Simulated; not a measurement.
The parent structure is BaTiO3 (space group P4mm, No. 99).

```yaml
crystal:
  lattice:
    - [3.95540, 0.00000, 0.00000]
    - [0.00000, 3.95540, 0.00000]
    - [0.00000, 0.00000, 4.04425]
  atoms:
    - { symbol: Ti, position: [0.50000, 0.50000, 0.44700] }
    - { symbol: Ba, position: [0.00000, 0.00000, 0.93176] }
    - { symbol: O, position: [0.50000, 0.50000, 0.90197] }
    - { symbol: O, position: [0.50000, 0.00000, 0.41263] }
    - { symbol: O, position: [0.00000, 0.50000, 0.41263] }
```

Cartesian axes are those of the cell as printed.

Computed with PBEsol (PAW, no spin-orbit coupling).

Strains are applied to the cell and any free atomic positions relax.

One change was made to it. Results:

```
quantity                          base    after
-----------------------------  -------  -------
shortest interatomic distance  1.840 Å  1.835 Å
band gap                       1.85 eV  2.01 eV
```

Task: Name the change that was made.
A) isotropic strain −2.34 %
B) strain tensor (xx, yy, zz, yz, xz, xy) = (+0.23, −0.63, +1.02, +1.33, +0.32, −1.00) %
C) uniaxial strain ε_yy = −2.96 %

Result: B, strain tensor (xx, yy, zz, yz, xz, xy) = (+0.23, −0.63, +1.02, +1.33, +0.32, −1.00) %. For comparison, the band gap in the other runs: isotropic strain −2.34 % gives 1.94 eV; uniaxial strain ε_yy = −2.96 % gives 1.90 eV.

Gaps are Kohn–Sham eigenvalue differences; semilocal functionals usually give less than the measured gap. Whether these cells are dynamically stable was not tested. The final runs are not spin-polarised.
